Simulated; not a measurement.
We consider WBr6 (R-3, No. 148; cell taken from a computed entry), described by r²SCAN (PAW).

Run with plane-wave cutoff 500 eV, 8×8×8 k mesh, Fermi–Dirac smearing 0.05 eV, no spin polarisation, scalar-relativistic PAW data made under PBE.

Computed at the level's own relaxed cell.

Task: Predict the equilibrium volume per atom, equilibrium lattice constant a, lattice parameter c and band gap.

Result: 
equilibrium volume per atom: 31.77 Å³/atom
equilibrium lattice constant a: 6.560 Å
lattice parameter c: 17.897 Å
band gap: 1.14 eV (on the SCF k mesh)

Note: the cell comes from a level without a dispersion term, which matters for the spacing of layers, chains or molecules; the relaxation could not lower the start's symmetry, so the cell can be a saddle point above a distorted one; the cell has widely spaced layers and the level no dispersion term, so their spacing and the moduli can rest on weak binding.

Spin–orbit coupling is not included.

Computed values are for the static lattice.

Computing time: roughly 2.3 core-minutes.
